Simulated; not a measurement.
**Lu under a change: Lu → Li**

Start from Lu in the hcp (Mg type) structure (space group P6_3/mmc, No. 194; a = 3.5071 Å, c = 5.4621 Å).

Modification: Li takes the place of Lu on all its sites; the structure is relaxed again.

The values are results of an electronic-structure code, PBE, PAW, cutoff 420 eV, scalar-relativistic without spin-orbit coupling, not measurements. Settings: 17×17×10 k-points, 0.05 eV Fermi–Dirac smearing, for the changed cell.

```
quantity                                     base             changed      shift
-----------------------------  ------------------  ------------------  ---------
volume per atom                          29.09 Å³            20.23 Å³   -8.86 Å³
lattice parameter a                       3.507 Å             3.065 Å  -0.4426 Å
c/a ratio                                   1.557               1.624    +0.0661
space group                    P6_3/mmc (No. 194)  P6_3/mmc (No. 194)          –
shortest interatomic distance             3.400 Å             3.053 Å   -0.347 Å
band gap                                     zero                zero          –
```

Final structure:

```yaml
crystal:
  lattice:
    - [3.06451, 0.00000, 0.00000]
    - [-1.53225, 2.65394, 0.00000]
    - [0.00000, 0.00000, 4.97526]
  atoms:
    - { symbol: Li, position: [0.33333, 0.66667, 0.75000] }
    - { symbol: Li, position: [0.66667, 0.33333, 0.25000] }
```

No phonon test of stability was made. This is not the structure that Li has at room temperature and ambient pressure.
